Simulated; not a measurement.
```xyz
16
Lattice="0.0154 6.0061 6.0059 6.0058 0.0155 6.0058 6.0059 6.0061 0.0154" Properties=species:S:1:pos:R:3 pbc="T T T"
Cd    -0.0138    -0.0027    -0.0138
Cd     3.0067     3.0198     0.0081
Mg     3.0151     0.0037     3.0151
Zn     6.0028     3.0105     3.0194
Cd     0.0081     3.0198     3.0067
Zn     3.0088     6.0055     3.0088
Zn     3.0194     3.0105     6.0028
Cd     6.0342     6.0213     6.0342
Se     1.5377     1.4628     1.5377
Se     4.5029     4.5047     1.6428
Se     4.4728     1.6134     4.4728
Se     7.4672     4.4745     4.4069
Se     1.6428     4.5047     4.5029
Se     4.4417     7.4345     4.4417
Se     4.4069     4.4745     7.4672
Se     7.5820     7.5816     7.5820
```

The mixing enthalpy is taken against the end members in the zinc blende type (which need not be the stable form of CdSe and MgSe), relaxed in the same cell and mesh.

Method: PBE (plane waves to 420 eV, PAW). No spin–orbit coupling; PBE gaps are too small against experiment. Its k-point mesh 4×4×4, Fermi–Dirac width 0.01 eV.

Give the composition and order of this alloy cell, and its volume, bond lengths, mixing enthalpy and gap.

A 16-atom cell of (Zn,Cd,Mg)Se started in the zinc blende structure, site fractions Zn 0.375, Cd 0.500, Mg 0.125, short-range order -0.12 among the nearest mixed sites (0 is random, a negative value favours unlike neighbours), space group Cm at the end.
The volume per atom is 26.98 Å³ and the Cd–Se bonds (within 1.22 times the sum of covalent radii) is 2.659 Å on average, from 2.631 to 2.688 (16). The Se–Zn bonds (within 1.22 times the sum of covalent radii) is 2.526 Å on average, from 2.480 to 2.567 (12) and the Mg–Se bonds (within 1.22 times the sum of covalent radii) comes out as 2.582 Å on average, from 2.548 to 2.615 (4). The mixing enthalpy per site of the mixed sublattice is 38 meV and the departure of the mean lattice parameter from Vegard's line is under 0.15 %, inside the noise of the relaxations. The PBE gap over the mesh and listed points off it comes out as 0.82 eV.
